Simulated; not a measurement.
Consider NaI in the rock salt structure (space group Fm-3m, No. 225; a = 6.528 Å). Axes: x, y, z lie along the cube axes.

Level of theory: PBE, without spin-orbit coupling.

It is then changed as follows: uniaxial strain ε_zz = −3.00 %, all other strain components held at zero, atoms relaxed at fixed cell.

Q: Predict the stress tensor and what it implies for the stiffness.

A: Stress of the strained cell less that of the base (GPa, compression positive):
```
   0.26    0.00    0.00
   0.00    0.26    0.00
   0.00    0.00    1.09
```

Then −Δσ_ii/ε with ε = -0.0300 gives secant stiffness values (nonlinear terms included at this strain): C33 ≈ 36 GPa, C13 ≈ 8.6 GPa and C23 ≈ 8.6 GPa.

Whether these cells are dynamically stable was not tested.
